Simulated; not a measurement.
The reference is Bi2Te3 in the Bi2Te3 type structure (space group R-3m, No. 166; a = 4.3152 Å, c = 29.6191 Å (hexagonal axes)).

The values are results of plane-wave PAW DFT at the PBEsol-D3(BJ) level (unnamed code 420 eV), no spin-orbit coupling, not measurements.

Before the change:

| Item | Value |
|---|---|
| Valence-band top at Γ | 0.00, -0.99, -0.99 eV |
| Gap character | direct at Γ |
| Lattice parameter a | 4.315 Å |
| c/a ratio | 6.864 |

It is then changed as follows: a hydrostatic pressure of 0.7 GPa.

Question: How does this affect the valence-band top at Γ, gap character, lattice parameter a and c/a ratio?

Answer: The valence-band top at Γ (three highest levels, from the VBM) goes from 0.00, -0.99, -0.99 eV to 0.00, -1.01, -1.01 eV; the gap character is still direct at Γ; the lattice parameter a drops by 0.020 Å, from 4.315 Å to 4.295 Å; the c/a ratio stays nearly the same (6.864 → 6.867), a difference too small for the relaxation to settle its sign.

With Bi and Te present, leaving out spin-orbit coupling can change the band edges. Load acts through the strain it causes; cell and atoms are relaxed under it. Stability against distortions was not tested.
